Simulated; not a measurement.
**What uniaxial strain ε_zz = +4.80 % does to YN**

The parent structure is YN in the rock salt structure (space group Fm-3m, No. 225; a = 4.896 Å). Axes: x, y, z lie along the cube axes.

Now apply this change: uniaxial strain ε_zz = +4.80 %, all other strain components held at zero, atoms relaxed at fixed cell.

The values are results of r2SCAN (PAW; 500 eV plane waves; spin-orbit coupling left out), not measurements. Settings: 12×12×12 k-points, 0.05 eV Fermi–Dirac smearing.

The volume per atom goes up by 0.70 Å³, from 14.67 Å³ to 15.37 Å³ and the shortest interatomic distance is still 4.626 bohr. The energy grows by 29 meV/atom and the pressure (mean of the normal stresses, compression positive) goes from zero to -6.51 GPa. The band gap drops by 0.01 eV, from 0.58 eV to 0.57 eV and the gap character is indirect, Γ → X. The smallest direct gap increases by 0.035 eV, from 0.98 eV to 1.02 eV and the electron mass changes from 1.3 mₑ along k, 0.15 mₑ across (at X) to 1.3 mₑ along x, 0.16 mₑ along y, 0.17 mₑ along z (at X). The valence-band top at Γ (three highest levels, from the VBM) changes from 0.00, 0.00, 0.00 eV to 0.00, 0.00, -0.16 eV and the valley order (the lowest conduction-band minima on the path, energy above the VBM, named in the base's zone) becomes X along [100] 0.57 eV; X along [001] 0.69 eV (base: X along ⟨100⟩ 0.58 eV). The stress (xx, yy, zz, yz, xz, xy; compression positive) amounts to (-3.76, -3.76, -12.01, 0.00, 0.00, 0.00) GPa.

Effective masses come from finite differences of ±0.01 Å⁻¹. Along k means along the line from Γ to the band edge. Whether these cells are dynamically stable was not tested. Labels are those of the standard path for the cell's own space group.
